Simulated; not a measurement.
A structure of (GaN)1/(InN)1 wurtzite (10-10) superlattice on GaN off equilibrium:

```xyz
8
Lattice="3.2181 0.0000 0.0000 0.0000 5.2437 0.0000 0.0000 0.0000 6.0976" Properties=species:S:1:pos:R:3 pbc="T T T"
Ga     0.0000     0.0000     0.0000
N      0.0000     1.9716     0.0000
Ga     1.6091     2.6219     0.9290
N      1.6091     4.5935     0.9290
In     1.6091     0.0000     2.9615
N      1.6091     1.9716     2.9615
In     0.0000     2.6219     4.0650
N      0.0000     4.5935     4.0650
```

The numbers are results of PBE (plane waves to 420 eV, PAW), not measurements. No spin–orbit coupling. Its k-point mesh 10×6×5, Fermi–Dirac width 0.01 eV.

Question: What forces act on the atoms (eV/Å, in the order given), and what is the pressure?

Answer: 
```tsv
atom	Fx	Fy	Fz
Ga1	0.000	-0.186	-0.931
N2	0.000	-0.489	0.961
Ga3	0.000	-0.186	0.931
N4	0.000	-0.489	-0.961
In5	0.000	-1.570	-0.589
N6	0.000	2.245	-2.513
In7	0.000	-1.570	0.589
N8	0.000	2.245	2.513
```

Pressure: 15.58 GPa.
